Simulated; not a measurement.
Start of a relaxation of (Si)7/(CuBr)7 zinc blende (110) superlattice on Si:

```yaml
crystal:
  lattice:
    - [3.86904, 0.00000, 0.00000]
    - [0.00000, 5.46735, 0.00000]
    - [0.00000, 0.00000, 28.21961]
  atoms:
    - { symbol: Si, position: [0.00000, 0.00000, 0.00000] }
    - { symbol: Si, position: [0.50000, 0.25000, 0.00000] }
    - { symbol: Si, position: [0.50000, 0.50000, 0.06855] }
    - { symbol: Si, position: [0.00000, 0.75000, 0.06855] }
    - { symbol: Si, position: [0.00000, 0.00000, 0.13710] }
    - { symbol: Si, position: [0.50000, 0.25000, 0.13710] }
    - { symbol: Si, position: [0.50000, 0.50000, 0.20566] }
    - { symbol: Si, position: [0.00000, 0.75000, 0.20566] }
    - { symbol: Si, position: [0.00000, 0.00000, 0.27421] }
    - { symbol: Si, position: [0.50000, 0.25000, 0.27421] }
    - { symbol: Si, position: [0.50000, 0.50000, 0.34276] }
    - { symbol: Si, position: [0.00000, 0.75000, 0.34276] }
    - { symbol: Si, position: [0.00000, 0.00000, 0.41131] }
    - { symbol: Si, position: [0.50000, 0.25000, 0.41131] }
    - { symbol: Cu, position: [0.50000, 0.50000, 0.48274] }
    - { symbol: Br, position: [0.00000, 0.75000, 0.48274] }
    - { symbol: Cu, position: [0.00000, 0.00000, 0.55705] }
    - { symbol: Br, position: [0.50000, 0.25000, 0.55705] }
    - { symbol: Cu, position: [0.50000, 0.50000, 0.63135] }
    - { symbol: Br, position: [0.00000, 0.75000, 0.63135] }
    - { symbol: Cu, position: [0.00000, 0.00000, 0.70566] }
    - { symbol: Br, position: [0.50000, 0.25000, 0.70566] }
    - { symbol: Cu, position: [0.50000, 0.50000, 0.77996] }
    - { symbol: Br, position: [0.00000, 0.75000, 0.77996] }
    - { symbol: Cu, position: [0.00000, 0.00000, 0.85427] }
    - { symbol: Br, position: [0.50000, 0.25000, 0.85427] }
    - { symbol: Cu, position: [0.50000, 0.50000, 0.92857] }
    - { symbol: Br, position: [0.00000, 0.75000, 0.92857] }
```

Calculation: PBE (plane waves to 420 eV, PAW). Spin–orbit coupling is left out. Its k-point mesh 6×5×1, Fermi–Dirac width 0.01 eV.

Held fixed: cell quantities a, b, angles; free forces relaxed under 0.02 eV/Å.

### Question
What does it relax into, and how much energy is released?

### Answer
The energy falls by 1.188 eV, and the end has space group Pmm2, which the start had and the run cannot lower.

```yaml
crystal:
  lattice:
    - [3.86904, 0.00000, 0.00000]
    - [0.00000, 5.46735, 0.00000]
    - [0.00000, 0.00000, 28.44051]
  atoms:
    - { symbol: Si, position: [0.00000, 0.99134, 0.00838] }
    - { symbol: Si, position: [0.50000, 0.22890, 0.99863] }
    - { symbol: Si, position: [0.50000, 0.45183, 0.06984] }
    - { symbol: Si, position: [0.00000, 0.69958, 0.06960] }
    - { symbol: Si, position: [0.00000, 0.95614, 0.13749] }
    - { symbol: Si, position: [0.50000, 0.20549, 0.13781] }
    - { symbol: Si, position: [0.50000, 0.45444, 0.20566] }
    - { symbol: Si, position: [0.00000, 0.70416, 0.20566] }
    - { symbol: Si, position: [0.00000, 0.95614, 0.27382] }
    - { symbol: Si, position: [0.50000, 0.20549, 0.27350] }
    - { symbol: Si, position: [0.50000, 0.45183, 0.34148] }
    - { symbol: Si, position: [0.00000, 0.69958, 0.34172] }
    - { symbol: Si, position: [0.00000, 0.99134, 0.40294] }
    - { symbol: Si, position: [0.50000, 0.22890, 0.41268] }
    - { symbol: Cu, position: [0.50000, 0.46457, 0.47633] }
    - { symbol: Br, position: [0.00000, 0.77969, 0.48273] }
    - { symbol: Cu, position: [0.00000, 0.03979, 0.55221] }
    - { symbol: Br, position: [0.50000, 0.31265, 0.55921] }
    - { symbol: Cu, position: [0.50000, 0.54644, 0.63285] }
    - { symbol: Br, position: [0.00000, 0.82020, 0.63000] }
    - { symbol: Cu, position: [0.00000, 0.03451, 0.70566] }
    - { symbol: Br, position: [0.50000, 0.31367, 0.70566] }
    - { symbol: Cu, position: [0.50000, 0.54644, 0.77846] }
    - { symbol: Br, position: [0.00000, 0.82020, 0.78131] }
    - { symbol: Cu, position: [0.00000, 0.03979, 0.85910] }
    - { symbol: Br, position: [0.50000, 0.31265, 0.85210] }
    - { symbol: Cu, position: [0.50000, 0.46457, 0.93498] }
    - { symbol: Br, position: [0.00000, 0.77969, 0.92858] }
```
